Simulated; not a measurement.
## Worked sum: formation energy of AgC8 (P-6m2) from the elements

Consider the formation energy of AgC8 (P-6m2) from the elements. Reaction: Ag (fcc) + 8 C (graphite) → AgC8 (P-6m2). The sign is products less reactants. The value is per atom of the solid.

AgC8 (P-6m2), 9 atoms in the cell; this is a structure built by hand that this text hasn't matched to a measured one. Conventional cell: a = b = 4.9416 Å, c = 5.3217 Å, α = β = 90.00°, γ = 120.00°.

Setting: static, neutral cells (PAW) whose structures rest at the PBE+D3(BJ) level. The program runs with its default PAW set.

Total energies of the cells in eV, at zero smearing width. They compare only within one column; the weights balance every element.

```csv
cell,atoms,weight,PBE+D3(BJ)
AgC8 (P-6m2),9,+1,-9597.12151
Ag (fcc),1,−1,-7591.13318
C (graphite),4,−2,-1004.33912
```

PBE+D3(BJ): (-9597.12151) − (-7591.13318) − 2 × (-1004.33912) = 2.690 eV; dividing by 9 atoms gives 0.30 eV/atom.

What follows from the PBE+D3(BJ) value: A formula unit of AgC8 has 9 atoms, so it forms with 0.2989 × 9 = 2.690 eV, or 259.5 kJ/mol at 96.485 kJ/mol per eV.
